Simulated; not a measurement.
System: interstitial Ga in 4H silicon carbide (charge state +3). Method: PBE, PAW (plane waves to 420 eV).

Settings: 72 host sites, the relaxed PBE lattice, a 2×2×2 k-point mesh shifted by half a step along c, smearing 0.01 eV, spin-restricted, no image-charge correction. Energies are static. The charge state is imposed; whether it is stable for some Fermi level was not computed. Sites that were not tried may lie lower.

The step: one Ga atom jumps by itself. Atoms about the jump, Cartesian Å from the middle of the jump, before and after:

```tsv
atom	x0	y0	z0	x1	y1	z1
Ga1	0.00	0.00	-1.18	0.00	0.00	1.18
C2	-1.58	-0.91	-0.52	-1.54	-0.89	-0.55
C3	1.58	-0.91	-0.52	1.54	-0.89	-0.55
C4	0.00	1.82	-0.52	0.00	1.78	-0.55
Si5	0.00	-1.94	0.23	0.00	-1.93	-0.07
Si6	-1.68	0.97	0.23	-1.68	0.97	-0.07
Si7	1.68	0.97	0.23	1.68	0.97	-0.07
C8	0.00	-1.80	2.06	0.00	-1.79	2.00
C9	-1.56	0.90	2.06	-1.55	0.90	2.00
C10	1.56	0.90	2.06	1.55	0.90	2.00
C11	0.00	0.00	-3.12	0.00	0.00	-3.08
Si12	-1.68	-0.97	-2.58	-1.55	-0.89	-2.49
Si13	1.68	-0.97	-2.58	1.55	-0.89	-2.49
Si14	0.00	1.94	-2.58	0.00	1.79	-2.49
Si15	-1.56	-0.90	2.65	-1.66	-0.96	2.73
Si16	1.56	-0.90	2.65	1.66	-0.96	2.73
Si17	0.00	1.80	2.65	0.00	1.92	2.73
Si18	-3.13	-1.81	0.11	-3.11	-1.79	0.09
Si19	3.13	-1.81	0.11	3.11	-1.79	0.09
Si20	0.00	3.62	0.11	0.00	3.59	0.09
C21	-3.12	1.80	-0.54	-3.16	1.82	-0.60
C22	0.00	-3.60	-0.54	0.00	-3.65	-0.60
C23	3.12	1.80	-0.54	3.16	1.82	-0.60
```

### Question
Where do these atoms stand at the saddle point, and how high is it?

### Answer

| atom | x | y | z |
|---|---|---|---|
| Ga1 | 0.00 | 0.00 | 0.02 |
| C2 | -1.60 | -0.92 | -0.57 |
| C3 | 1.60 | -0.92 | -0.57 |
| C4 | 0.00 | 1.85 | -0.56 |
| Si5 | 0.00 | -2.14 | 0.16 |
| Si6 | -1.85 | 1.08 | 0.16 |
| Si7 | 1.85 | 1.07 | 0.16 |
| C8 | 0.00 | -1.80 | 2.00 |
| C9 | -1.56 | 0.90 | 2.00 |
| C10 | 1.56 | 0.90 | 2.00 |
| C11 | 0.00 | 0.00 | -3.07 |
| Si12 | -1.56 | -0.90 | -2.50 |
| Si13 | 1.56 | -0.90 | -2.50 |
| Si14 | 0.00 | 1.80 | -2.50 |
| Si15 | -1.58 | -0.91 | 2.64 |
| Si16 | 1.58 | -0.91 | 2.64 |
| Si17 | 0.00 | 1.82 | 2.64 |
| Si18 | -3.13 | -1.80 | 0.11 |
| Si19 | 3.13 | -1.81 | 0.11 |
| Si20 | 0.00 | 3.62 | 0.11 |
| C21 | -3.21 | 1.85 | -0.62 |
| C22 | 0.00 | -3.70 | -0.62 |
| C23 | 3.20 | 1.85 | -0.62 |
It lies 2.36 eV above the start and 2.00 eV above the end. The check of the saddle point's order was inconclusive, and it lies on a symmetry element of the cell, where a band can be held.
